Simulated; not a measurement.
# Effect of Sb → Tl on InSb

Take InSb in the zinc blende structure (space group F-43m, No. 216; a = 6.6350 Å) as the base.

Perturbation: Tl takes the place of Sb on all its sites, then cell and atoms are relaxed.

Level of theory: PBE (plane waves to 420 eV, PAW, no spin-orbit coupling), earlier PAW set. Γ-centred 12×12×12 mesh, Fermi–Dirac width 0.05 eV.

| quantity | base | changed | shift |
|---|---|---|---|
| volume per atom | 36.51 Å³ | 41.34 Å³ | +4.824 Å³ |
| density | 5.38 g/cm³ | 6.41 g/cm³ | +1.03 g/cm³ |
| lattice parameter a | 6.635 Å | 6.915 Å | +0.280 Å |
| space group | F-43m (No. 216) | F-43m (No. 216) | – |
| shortest interatomic distance | 2.873 Å | 2.994 Å | +0.121 Å |
| band gap | zero | zero | – |

Final structure:

```
CELL_PARAMETERS angstrom
      0.00000     3.45760     3.45760
      3.45760     0.00000     3.45760
      3.45760     3.45760     0.00000
ATOMIC_POSITIONS crystal
  Tl 0.75000 0.75000 0.75000
  In 0.00000 0.00000 0.00000
```

Spin-orbit coupling, missing from the scalar runs, can matter with Sb. Stability against distortions was not tested. As relaxed here, TlIn is a hypothetical phase, not in the database extracts checked. The final runs are not spin-polarised. The zero or small gap of InSb can change with the level of theory.

The program is an electronic-structure code.
